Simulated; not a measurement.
Base system: PbO (space group P4/nmm, No. 129; a = 3.970 Å, c = 4.705 Å). Axes: x, y, z lie along a, b, c of the conventional cell.

Method: PBEsol-D3(BJ), no spin-orbit coupling.

Perturbation: a pure shear with ε_xz = ε_zx = 0.0167; the atoms relax in the strained cell.

Task: Predict the stress tensor and what it implies for the stiffness.

Result: Stress of the strained cell less that of the base (GPa, compression positive):
```
   0.09    0.00   -0.90
   0.00    0.09    0.00
  -0.90    0.00    0.10
```

Then −Δσ/γ with γ = 2ε = 0.0334 gives secant stiffness values (nonlinear terms included at this strain): C55 ≈ 27 GPa.

Whether these cells are dynamically stable was not tested.
